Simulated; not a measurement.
```
CELL_PARAMETERS angstrom
      0.05060     4.17712     4.17712
      4.17712     0.05060     4.17712
      4.17712     4.17712     0.05060
ATOMIC_POSITIONS crystal
  Ti 0.00000 0.00000 0.00000
  Al 0.00000 0.00000 0.50000
  Al 0.99999 0.49999 0.00000
  Ti 0.00000 0.50000 0.50000
  Al 0.50000 0.00000 0.00000
  Al 0.50000 0.00000 0.50000
  Ti 0.50000 0.50000 0.00000
  Al 0.50000 0.50000 0.50000
  N  0.24977 0.23919 0.24977
  N  0.26082 0.25023 0.75023
  N  0.25658 0.75658 0.25658
  N  0.24977 0.74977 0.73918
  N  0.75023 0.25023 0.26081
  N  0.74342 0.24342 0.74342
  N  0.73919 0.74977 0.24977
  N  0.75023 0.76082 0.75023
```

Method: PBE (plane waves to 420 eV, PAW). Scalar-relativistic, without spin–orbit coupling; the runs are not spin-polarised. Its k-point mesh 5×5×5, Fermi–Dirac width 0.05 eV.

Question: Give the composition and order of this alloy cell, and its volume and bond lengths.

Answer: A 16-atom cell of (Al,Ti)N started in the rock salt structure, site fractions Al 0.625, Ti 0.375, short-range order -0.07 among the nearest mixed sites of the first mixed sublattice (0 is random, a negative value favours unlike neighbours), space group R-3m at the end, an ordered arrangement that its symmetry holds.
The volume per atom comes out as 8.94 Å³. The Al–N bonds (within 1.22 times the sum of covalent radii) comes out as 2.047 Å on average, from 2.021 to 2.080 (30). The N–Ti bonds (within 1.22 times the sum of covalent radii) comes out as 2.126 Å on average, from 2.123 to 2.133 (18).
